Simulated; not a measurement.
Output of an unnamed-code run (abridged):

```
WARN dft: RAYON_NUM_THREADS=1 ignored (pool sized by the plan → 1); use --threads N
Pseudopotentials: kind: paw
Pseudopotential: Bi, paw, valence charge 15
Pseudopotential: O, paw, valence charge 6
Pseudopotential: F, paw, valence charge 7
Crystal: 6 atoms, lattice volume = 87.582 Å³
Basis set: ecut = 420 eV, 1709 PW (Γ)
Bands: 34, of which v1, the nominal top of the filled ones, is band 28 counted from 1 (27 counted from 0)
Symmetry: 16 space group operations
Space group: P4/nmm (ITA 129), of the structure as read, at distance tolerance 4.4e-5 Å
k-points: 30 of 196
PAW frozen core: Bi, regenerated for the run's functional, and the local potential with it
PAW frozen core: O, regenerated for the run's functional, and the local potential with it
PAW frozen core: F, regenerated for the run's functional, and the local potential with it
Initial density: superposition of atomic densities (neutral atoms: chi_scale 0, normalization atom), corrected by the library's trained network
Initial wavefunctions: pseudopotential atomic-orbital guess
Eigensolver: davidson
Functional: x = slater, c = lda
SCF iter   1: F=—  HF=-26870.196394 eV  |F-HF|=—  |Δ(HF+E_count)|=         —  Δρ=2.03e-2  dr2=3.04e-1  ethr=1.77e-3  ⟨swp⟩=5.0  Hψ=3739  notcnv=0  defer=117
all-band conjugate gradients solve this SCF's bands
preconditioner: auto → Resta (q_TF=auto, 2.532 Å⁻¹)
SCF iter   2: F=—  HF=-26870.125145 eV  |F-HF|=—  |Δ(HF+E_count)|=   7.12e-2  Δρ=6.65e-3  dr2=1.66e-2  ethr=5.44e-4  ⟨swp⟩=2.0  Hψ=1708  notcnv=0  defer=116
SCF iter   3: F=—  HF=-26870.120487 eV  |F-HF|=—  |Δ(HF+E_count)|=   4.66e-3  Δρ=2.05e-3  dr2=2.16e-3  ethr=2.96e-5  ⟨swp⟩=2.0  Hψ=1568  notcnv=0  defer=119
SCF iter   4: F=—  HF=-26870.119853 eV  |F-HF|=—  |Δ(HF+E_count)|=   6.33e-4  Δρ=5.92e-4  dr2=2.54e-4  ethr=3.85e-6  ⟨swp⟩=3.0  Hψ=1859  notcnv=0  defer=120
SCF iter   5: F=—  HF=-26870.119812 eV  |F-HF|=—  |Δ(HF+E_count)|=   4.18e-5  Δρ=2.51e-4  dr2=4.47e-5  ethr=4.54e-7  ⟨swp⟩=2.0  Hψ=1381  notcnv=0  defer=69
SCF iter   6: F=—  HF=-26870.119812 eV  |F-HF|=—  |Δ(HF+E_count)|=   2.83e-7  Δρ=4.96e-5  dr2=2.08e-6  ethr=7.98e-8  ⟨swp⟩=2.3  Hψ=1331  notcnv=0  defer=51
SCF iter   7: F=—  HF=-26870.119813 eV  |F-HF|=—  |Δ(HF+E_count)|=   7.17e-7  Δρ=1.60e-5  dr2=1.99e-7  ethr=3.72e-9  ⟨swp⟩=2.0  Hψ=1156  notcnv=0  defer=51
SCF iter   8: F=-26870.119813 eV  HF=-26870.119813 eV  |F-HF|=5.06e-10  |Δ(HF+E_count)|=   3.64e-8  Δρ=2.00e-6  dr2=4.87e-9  ethr=1.79e-10  ⟨swp⟩=10.7  Hψ=4886  notcnv=0
SCF 1 converged in 8 iterations: F = -26870.119813 eV  dr2 = 4.87e-9
SCF converged after 8 iterations
Free energy (F): -26870.119813 eV
Harris-Foulkes:  -26870.119813 eV  (|F-HF|=5.06e-10)
Internal energy: -26870.119813 eV  (E = F + TS)
E sigma→0 (E₀):  -26870.119813 eV
Fermi energy:    8.371565 eV
--- Per-component energies (eV) ---
  E_band       = -199.413967
  E_kinetic    = 1359.999919
  E_local      = -4489.156966  (includes V_loc(G=0)·N_el)
  E_nonlocal   = 1387.704314
  E_hartree    = 1503.879495
  E_xc         = -603.577995
  E_vxc        = -679.419035  (∫ρ·V_xc dr)
  E_paw        = -21374.124993  (= ΣΔE_a)
  E_vpaw       = -786.311312  (= ΣTr[D̂ρ^β])
  E_aug_tail   = 0.008172  (compensation charges beyond the density's cutoff)
  E_ewald      = -4655.262337
  E_core_change = 0.410577  (= ΣΔE_core)
  E_smearing   = -0.000000  (= −TS)
  E_closure    = -0.000000  (closes the sum)
  Σ components = -26870.119813   (vs F -26870.119813, Δ=0.00e0)
--- Forces (eV/Å), atoms counted from 1 ---
  atom   1  Bi     0.00000000     0.00000000     0.33255399
  atom   2  Bi     0.00000000     0.00000000    -0.33255399
  atom   3  O      0.00000000     0.00000000    -0.00000000
  atom   4  O      0.00000000     0.00000000    -0.00000000
  atom   5  F      0.00000000     0.00000000     0.01949856
  atom   6  F      0.00000000     0.00000000    -0.01949856
  max |Σ_I F_I| component: 1.67e-16 eV/Å
--- Stress (GPa, compression-positive) ---
       -5.991057       0.000000       0.000000
        0.000000      -5.991057       0.000000
        0.000000       0.000000      -6.199910
  P = ⅓ Tr σ = -6.0607 GPa (-60.607 kbar)
  The stress holds the Pulay correction. Without it, at fixed plane waves, as pw.x and ABINIT print it: P = -6.8763 GPa
--- Band table (eV; the first three rows and the last of 30) ---
  k-point 0: bands = ["-13.3051", "-13.0923", "-13.0895", "-13.0363", "-13.0363", "-12.9763", "-12.9651", "-12.9508", "-12.9500", "-12.9500", "-12.2594", "-11.8510", "-9.8464", "-6.9143", "-1.4312", "1.5688", "3.8079", "3.8079", "5.5340", "5.9968", [...]
  k-point 1: bands = ["-13.3045", "-13.0901", "-13.0730", "-13.0339", "-13.0339", "-12.9789", "-12.9758", "-12.9525", "-12.9525", "-12.9512", "-12.2254", "-11.8895", "-9.8620", "-6.9143", "-1.3469", "1.5015", "3.8719", "3.8719", "5.2908", "5.6722", [...]
  k-point 2: bands = ["-13.3039", "-13.0907", "-13.0407", "-13.0313", "-13.0313", "-13.0060", "-12.9753", "-12.9552", "-12.9552", "-12.9517", "-12.1794", "-11.9398", "-9.8775", "-6.9142", "-1.2583", "1.4315", "3.9454", "3.9454", "5.0928", "5.4812", [...]
  k-point 29: bands = ["-13.2719", "-13.2647", "-13.1191", "-13.1184", "-12.9759", "-12.9757", "-12.9741", "-12.9629", "-12.9498", "-12.9422", "-11.8531", "-11.8422", "-7.9946", "-7.8143", "-1.3355", "-1.1329", "3.4057", "3.5065", "5.1415", [...]
```

The structure:

```xyz
6
Lattice="3.7547 0.0000 0.0000 0.0000 3.7547 0.0000 0.0000 0.0000 6.2125" Properties=species:S:1:pos:R:3 pbc="T T T"
Bi     0.0000     1.8773     4.9106
Bi     1.8773     0.0000     1.3019
O      0.0000     0.0000     0.0000
O      1.8773     1.8773     0.0000
F      1.8773     0.0000     4.0393
F      0.0000     1.8773     2.1732
```

Q: What input produced this log?

A: Other spellings and defaults could give the same log, and not every line can be read from it. The input that was run (DFT, LDA (PW92), plane waves, default PAW files made with PBE):

Unnamed-code input:
```yaml
crystal:
  lattice:
    - [3.754680, 0.000000, 0.000000]
    - [0.000000, 3.754680, 0.000000]
    - [0.000000, 0.000000, 6.212538]
  atoms:
    - { symbol: Bi, position_ang: [0.000000, 1.877340, 4.910639] }
    - { symbol: Bi, position_ang: [1.877340, 0.000000, 1.301899] }
    - { symbol: O, position_ang: [0.000000, 0.000000, 0.000000] }
    - { symbol: O, position_ang: [1.877340, 1.877340, 0.000000] }
    - { symbol: F, position_ang: [1.877340, 0.000000, 4.039330] }
    - { symbol: F, position_ang: [0.000000, 1.877340, 2.173208] }
basis:
  ecutwfc: 420.0
kpoints:
  mp_grid:
    grid: [7, 7, 4]
hamiltonian:
  xc: lda
  pseudopotentials:
    kind: paw
scf:
  occupations:
    method: fixed
output:
  forces: true
  eigenvalues: true
  stress: true
```

The starting cell comes from a database of computed structures (which also holds hypothetical and non-ambient phases and stackings), without a prior relaxation at this level. Its lattice was rescaled by up to half a per cent. Spin-orbit coupling is off. With a pressure of about -6 GPa the cell is away from its equilibrium volume at this level. The unnamed code's pressure includes its estimate of the finite-basis (Pulay) stress. Without the estimate this run gives -6.88 GPa.

The unnamed code is a first-principles code.
